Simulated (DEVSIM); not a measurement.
System: Ni/ZrO2/SiO2/p-Si capacitor, at 300 K.

```csv
layer (left to right),material,thickness (nm),Na (cm⁻³)
1,ZrO2,4.20,-
2,SiO2,1.10,-
3,Si,1200,2.3e17
```

Metal gate on the left, work function 5.1 eV. Fixed charge at the semiconductor interface -7.2e11 cm⁻² (in units of +e); no interface traps.

Constants are typed, rounded textbook-type inputs, not results; the design itself was drawn at random and stands for no fabricated device. Values at 300 K.

| parameter | ZrO2 | SiO2 | Si |
|---|---|---|---|
| gap (eV) | 5.7 | 9 | 1.124 |
| affinity (eV) | 2.6 | 0.9 | 4.05 |
| permittivity | 25 | 3.9 | 11.7 |
| Nc (cm⁻³) | - | - | 2.86e19 |
| Nv (cm⁻³) | - | - | 3.1e19 |

Simulated with DEVSIM: 1D Poisson equation in equilibrium, Boltzmann statistics, complete ionisation; no quantum confinement or tunnelling. Metal contacts follow the ideal Schottky-Mott rule: no Fermi-level pinning, no interface dipoles.

The substrate doping was swept, all else fixed.

```json
[
 {"substrate doping (cm^-3)": "1.2e16", "threshold voltage (band bending 2φF) (V)": "0.93", "flat-band voltage (V)": "0.19", "minimum of the low-frequency capacitance (μF/cm²)": "0.0414"},
 {"substrate doping (cm^-3)": "2.3e16", "threshold voltage (band bending 2φF) (V)": "0.96", "flat-band voltage (V)": "0.17", "minimum of the low-frequency capacitance (μF/cm²)": "0.0563"},
 {"substrate doping (cm^-3)": "4.6e16", "threshold voltage (band bending 2φF) (V)": "1.00", "flat-band voltage (V)": "0.15", "minimum of the low-frequency capacitance (μF/cm²)": "0.0746"},
 {"substrate doping (cm^-3)": "1.2e17", "threshold voltage (band bending 2φF) (V)": "1.06", "flat-band voltage (V)": "0.13", "minimum of the low-frequency capacitance (μF/cm²)": "0.116"},
 {"substrate doping (cm^-3)": "2.3e17", "threshold voltage (band bending 2φF) (V)": "1.11", "flat-band voltage (V)": "0.11", "minimum of the low-frequency capacitance (μF/cm²)": "0.151"},
 {"substrate doping (cm^-3)": "4.6e17", "threshold voltage (band bending 2φF) (V)": "1.19", "flat-band voltage (V)": "0.09", "minimum of the low-frequency capacitance (μF/cm²)": "0.205"}
]
```

From the first row to the last the threshold voltage (band bending 2φF) goes from 0.93 to 1.19. From the first row to the last the flat-band voltage goes from 0.19 to 0.09.
